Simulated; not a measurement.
zinc blende GaN, (111) cell, strained to AlN (GaN held in this type, which need not be the stable form; held in plane at the lattice of AlN): strain -3.20 and -3.20 % in plane, +1.39 % along the normal after relaxing.

```
CELL_PARAMETERS angstrom
      3.11346     0.00000     0.00000
     -1.55673     2.69633     0.00000
      0.00000     0.00000     7.98768
ATOMIC_POSITIONS crystal
  Ga 0.00000 0.00000 0.00240
  N  0.00000 0.00000 0.24760
  Ga 0.33333 0.66667 0.33573
  N  0.33333 0.66667 0.58093
  Ga 0.66667 0.33333 0.66907
  N  0.66667 0.33333 0.91427
```

Values marked by level come from PBE (plane waves to 420 eV, PAW); r2SCAN (plane waves to 500 eV, PAW); PBE with spin-orbit coupling (plane waves to 420 eV, PAW); HSE06 (plane waves to 420 eV, PAW); HSE06 with spin-orbit coupling (plane waves to 420 eV, PAW). Geometries and values that name no level are of the first. Values not marked SOC have no spin–orbit coupling; PBE gaps are too small against experiment. Its k-point mesh 12×12×4, Fermi–Dirac width 0.01 eV. HSE06 ran on meshes of its own (9×9×3, 6×6×2); its edges and gaps are taken over the mesh and over extra points off it, mostly where PBE has its edges.

All levels ran on one geometry.

```
level         mesh  gap (eV)  valence edge over the mean potential (eV)  conduction edge (eV)
---------  -------  --------  -----------------------------------------  --------------------
PBE        12×12×4      1.69                                       4.73                  6.42
r2SCAN     12×12×4      2.10                                       4.45                  6.55
HSE06        9×9×3         ?                                          ?                     ?
PBE+SOC    12×12×4      1.68                                       4.73                  6.42
HSE06+SOC    6×6×2         ?                                          ?                     ?
```

Task: Complete the blanks.

Result: 
- HSE06, gap (eV): 2.94
- HSE06, valence edge over the mean potential (eV): 3.89
- HSE06, conduction edge (eV): 6.83
- HSE06+SOC, gap (eV): 2.94
- HSE06+SOC, valence edge over the mean potential (eV): 3.89
- HSE06+SOC, conduction edge (eV): 6.83
